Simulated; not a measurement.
Band-edge transport in semiconductors and insulators: LaAlO₃ (Pm-3m) under several functionals (unnamed code with spin-orbit coupling). The PBE cell:

```cif
data_AlLaO3
_chemical_formula_sum 'La1 Al1 O3'
_space_group_name_H-M_alt 'P 1'
_space_group_IT_number 1
_cell_length_a 3.81243
_cell_length_b 3.81243
_cell_length_c 3.81243
_cell_angle_alpha 90.000
_cell_angle_beta 90.000
_cell_angle_gamma 90.000
loop_
_space_group_symop_operation_xyz
  'x, y, z'
loop_
_atom_site_label
_atom_site_type_symbol
_atom_site_fract_x
_atom_site_fract_y
_atom_site_fract_z
_atom_site_occupancy
La1 La 0.50000 0.50000 0.50000 1
Al1 Al 0.00000 0.00000 0.00000 1
O1 O 0.00000 0.50000 0.00000 1
O2 O 0.50000 0.00000 0.00000 1
O3 O 0.00000 0.00000 0.50000 1
```

```csv
Functional,cell relaxed with,volume (Å³/atom),band gap,electron conductivity mass,hole conductivity mass,"Seebeck coefficient, n-type 1e19 cm⁻³"
PBE,PBE,11.08,3.49 eV,0.63 mₑ,1.62 mₑ,-293 μV/K
PBEsol,PBEsol,10.73,3.44 eV,0.57 mₑ,1.57 mₑ,-281 μV/K
```

For the band gap, PBE gives 3.49 eV and PBEsol 3.44 eV: the two agree within 2 %.

The PBE and PBEsol rows stand on cells whose volumes differ by 3.3 %, so the difference holds the effect of the cell as well as that of the functional.

Masses are for dilute carriers at 300 K, harmonic means over directions unless an axis is named. Seebeck coefficients are for the stated density at 300 K, with one relaxation time for all states and whether or not that doping can be reached.

LaAlO3 (Pm-3m): a high-temperature phase held by its symmetry.
